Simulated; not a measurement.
A computed series for Li: alloy series

The parent structure is Li in the bcc (W type) structure (space group Im-3m, No. 229; a = 3.477 Å).

The other end (x = 1) is K in the bcc (W type) structure (space group Im-3m, No. 229): 76.40 Å³/atom, gap zero.

K replaces a fraction x of Li; each row is one arrangement (x, atoms in the cell, starting space group or random), fully relaxed.

All numbers come from r2SCAN, no spin-orbit coupling.

```
K fraction x          volume per atom (Å³/atom)
--------------------  -------------------------
0                                        21.026
0.25 (R-3m, 4 atoms)                     32.718
0.25 (Cmmm, 4 atoms)                     32.774
0.5 (Fd-3m, 4 atoms)                          ?
0.75 (Immm, 4 atoms)                     61.038
1                                        76.397
```

Question: Fit V(x) = (1 − x) V(0) + x V(1) − b x(1 − x) with the ends held (b = 0 is Vegard's rule) to the rows shown and predict the withheld row.

Answer: Least squares on the printed values gives b = 10.24 Å³/atom, against 48.712 Å³/atom from the straight line alone (largest residual 0.404 Å³/atom); this predicts 46.151 Å³/atom, and the run gives 44.639 Å³/atom, 1.512 lower.

These are small ordered cells, not random alloys; other orderings at the same x differ. Whether these cells are dynamically stable was not tested. Under x(K) = 0.25, 4 atoms, Cmmm the cell changed shape so far that it is another structure.
